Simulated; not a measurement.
For L1₀ (CuAu-type) CoPt, BLYP (PAW) gives:

| Quantity | Result |
|---|---|
| lattice parameter a | 2.743 Å |
| c axis length | 3.798 Å |
| bulk modulus B0 | 182 GPa |
| formation enthalpy | -0.090 eV/atom |
| magnetic moment | 1.96 μB |

What does r²SCAN+rVV10 (PAW) give for the same quantities?


- lattice constant a: 2.667 Å (falls by 2.8 %)
- lattice parameter c: 3.713 Å (drops by 2.2 %)
- bulk modulus: 238 GPa (rises by 31 %)
- formation enthalpy: -0.144 eV/atom (moves by -0.054 eV/atom)
- magnetic moment: 2.19 μB (grows by 0.23 μB)

For comparison: lattice constant a 2.694 Å (measured, temperature not stated, not corrected to a static lattice, P4/mmm two-atom cell, a_fct/√2; as tabulated in Karoui et al. (2013), arXiv:1204.5845); lattice parameter c 3.707 Å (measured, temperature not stated, not corrected to a static lattice; as tabulated in Karoui et al. (2013), arXiv:1204.5845).

Changes are worked out from the printed values.

Unless a cell is named, each level is at its own relaxed cell (BLYP 14.29, r²SCAN+rVV10 13.20 Å³/atom).

Levels without +SOC leave out spin–orbit coupling, which shifts energies and cells of such heavy elements.

Spin-polarised runs: BLYP (parallel moments), r²SCAN+rVV10 (parallel moments).

Caveats: an element that serves as reference has a cell well above its measured volume (BLYP). The program's density-functional and Hartree–Fock values are scalar-relativistic unless marked +SOC, with PAW data made under PBE.

The program is a code for electronic structure.
